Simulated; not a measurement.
The parent structure is Au in the fcc (Cu type) structure (space group Fm-3m, No. 225; a = 4.0477 Å; relaxed with 0.1 eV smearing). Axes: x, y, z lie along the cube axes.

All numbers come from LDA, PAW, 420 eV (without spin-orbit coupling).

Strains are applied to the cell and any free atomic positions relax.

One change was made to it. Results:

```tsv
quantity	base	after
pressure (mean of the normal stresses, compression positive)	0.0 GPa	6.5 GPa
energy relative to the base (free energy F)	0 meV/atom	+11 meV/atom
shortest interatomic distance	2.862 Å	2.820 Å
```

What was done to the base?
A) uniaxial strain ε_zz = −3.00 %
B) uniaxial strain ε_zz = −2.50 %
C) uniaxial strain ε_zz = +0.50 %
D) uniaxial strain ε_zz = +2.50 %

A, uniaxial strain ε_zz = −3.00 %. For comparison, the energy relative to the base in the other runs: uniaxial strain ε_zz = −2.50 % gives +7.3 meV/atom; uniaxial strain ε_zz = +2.50 % gives +6.6 meV/atom; uniaxial strain ε_zz = +0.50 % gives +0.3 meV/atom.

No phonon test of stability was made.
